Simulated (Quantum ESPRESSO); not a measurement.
Quantum ESPRESSO run on GaSe (P6_3/mmc, 8 atoms in the cell): self-consistent single point.

Method of the run: PW91, GBRV 1.5 ultrasoft (PBE) pseudopotentials (plane waves; Quantum ESPRESSO).

```xyz
8
Lattice="3.7726 0.0000 0.0000 -1.8863 3.2671 0.0000 0.0000 0.0000 16.5256" Properties=species:S:1:pos:R:3 pbc="T T T"
Ga     0.0000     2.1781     2.9108
Ga     1.8863     1.0890    13.6148
Ga     1.8863     1.0890    11.1736
Ga     0.0000     2.1781     5.3520
Se     0.0000     2.1781    10.0167
Se     1.8863     1.0890     6.5089
Se     1.8863     1.0890     1.7539
Se     0.0000     2.1781    14.7717
```

Reference input (self-consistent single point, DFT, revPBE, plane waves, GBRV 1.5 ultrasoft (PBE) pseudopotentials): ecutwfc = 50 Ry; ecutrho = 250 Ry; occupations = fixed; input_dft = revpbe; potentials = {Ga: ga_pbe_v1.4.uspp.F.UPF, Se: se_pbe_v1.uspp.F.UPF}; K_POINTS = automatic 4 4 1 0 0 0; nbnd = 52; conv_thr = 1e-09 Ry; mixing_beta = 0.5. This run's input differs from it in these lines:

```diff
@@ -18,3 +18,3 @@
  nbnd = 52
- input_dft = 'revpbe'
+ input_dft = 'pw91'
 /
```

Log, with long lists cut:

```
     Self-consistent Calculation

     iteration #  1     ecut=    50.00 Ry     beta= 0.50

     total energy              =   -1830.22258592 Ry
     estimated scf accuracy    <      16.64635414 Ry

     iteration #  2     ecut=    50.00 Ry     beta= 0.50

     total energy              =   -1836.38967430 Ry
     estimated scf accuracy    <       5.85244290 Ry

     iteration #  3     ecut=    50.00 Ry     beta= 0.50

     total energy              =   -1837.40271752 Ry
     estimated scf accuracy    <       0.96892092 Ry

   [... 7 blocks of this kind left out ...]

     iteration # 11     ecut=    50.00 Ry     beta= 0.50

     total energy              =   -1837.51193437 Ry
     estimated scf accuracy    <       0.00000002 Ry

     iteration # 12     ecut=    50.00 Ry     beta= 0.50
     End of self-consistent calculation

     highest occupied, lowest unoccupied level (ev):     6.1084    7.1091

!    total energy              =   -1837.51193438 Ry
     estimated scf accuracy    <          5.1E-10 Ry

     convergence has been achieved in  12 iterations

     Forces acting on atoms (cartesian axes, Ry/au):

     atom    1 type  1   force =     0.00000000   -0.00000000    0.00448372
     atom    2 type  1   force =    -0.00000000    0.00000000   -0.00448372
     atom    3 type  1   force =     0.00000000    0.00000000    0.00448372
     atom    4 type  1   force =     0.00000000   -0.00000000   -0.00448372
     atom    5 type  2   force =     0.00000000    0.00000000   -0.00768333
     atom    6 type  2   force =     0.00000000    0.00000000    0.00768333
   [... lines left out ...]

     Total force =     0.017792     Total SCF correction =     0.000023

          total   stress  (Ry/bohr**3)                   (kbar)     P=       22.44
   0.00017086   0.00000000   0.00000000           25.13        0.00        0.00
   0.00000000   0.00017086   0.00000000            0.00       25.13        0.00
   0.00000000   0.00000000   0.00011591            0.00        0.00       17.05

   JOB DONE.
```

The run converged in 12 iterations. Against the reference run the pressure goes from 3.75 to 2.24 GPa, the largest force goes from 0.273 to 0.198 eV/Å and the gap on the mesh goes from 1.146 to 1.001 eV. The full log also holds: “c_bands:  1 eigenvalues not converged”.

The starting cell comes from a database of computed structures (which also holds hypothetical and non-ambient phases and stackings), without a prior relaxation at this level.

Cost on one core of a shared machine: roughly 50 s.
